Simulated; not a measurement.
Start of a relaxation of GaS on WTe2 (WTe2 trigonal-prismatic (1H), a metastable form; layers strained to one cell):

```xyz
7
Lattice="3.5102 0.0000 0.0000 -1.7551 3.0399 0.0000 0.0000 0.0000 29.3600" Properties=species:S:1:pos:R:3 pbc="T T T"
Te     1.7551     1.0133     9.0000
W      0.0000     2.0266    10.8100
Te     1.7551     1.0133    12.6200
S      0.0000     2.0266    15.7200
Ga     0.0000     0.0000    16.8100
Ga     0.0000     0.0000    19.2700
S      0.0000     2.0266    20.3600
```

Calculation: PBE+D3(BJ) (plane waves to 420 eV, PAW). No spin–orbit coupling. Its k-point mesh 9×9×1, Fermi–Dirac width 0.01 eV. A dipole correction is on.

Held fixed: the whole cell; free forces relaxed under 0.012 eV/Å.

What does it relax into, and how much energy is released?

The energy falls by 0.019 eV, and the end has space group P3m1, which the start had and the run cannot lower; the largest move of an atom within the cell is 0.075 Å (S7).

```xyz
7
Lattice="3.5102 0.0000 0.0000 -1.7551 3.0399 0.0000 0.0000 0.0000 29.3600" Properties=species:S:1:pos:R:3 pbc="T T T"
Te     1.7551     1.0133     8.9333
W      0.0000     2.0266    10.7564
Te     1.7551     1.0133    12.5787
S      0.0000     2.0266    15.7271
Ga     0.0000     0.0000    16.8565
Ga     0.0000     0.0000    19.3034
S      0.0000     2.0266    20.4346
```
